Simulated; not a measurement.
Surface: Si(100) 2x1 dimer surface, one row of 4 dimers, 5 layers, bottom layer H-capped and fixed, every top atom capped by H; cell 7.7 x 15.3 Å; H removed to leave two bare sites on neighbouring dimers; about 5 Å thick over its heavy atoms, 24 atoms held; the lower dihydride is canted and the layers over it are shifted sideways by a few tenths of an Å, alike in all states. Calculation: PBE-D3(BJ) (plane waves to 420 eV, PAW). Sampling: 2x1x1 k points. Some slab states, those with an expected open shell, are spin-polarised and the others are not. A thicker slab, a larger cell or a denser mesh can move such energies by a tenth of an eV or more. No zero-point or entropy terms are included. Relaxed states are local minima reached from one prepared geometry each.

One H2 a cell is brought to Si(100)-2x1:H with two bare sites on neighbouring dimers. Relaxed result near the molecule:

| atom | x (Å) | y (Å) | z (Å) |
|---|---|---|---|
| H(30) | 8.810 | 4.442 | 9.006 |
| Si(33) | 4.062 | 8.323 | 7.547 |
| H(59) | 8.817 | 8.312 | 9.010 |
| H(a0) | 6.683 | 6.238 | 9.521 |
| H(a1) | 6.178 | 6.768 | 9.342 |

Q: What is the adsorption energy against the free H2 and the slab before, and how much of it is dispersion?

A: -0.09 eV (negative: bound); the D3 term gives -0.08 eV of it. Its closest contact to the surface is H(a0) to H(30) at 2.83 Å; no covalent or hydrogen bond holds it, so it is physisorbed.
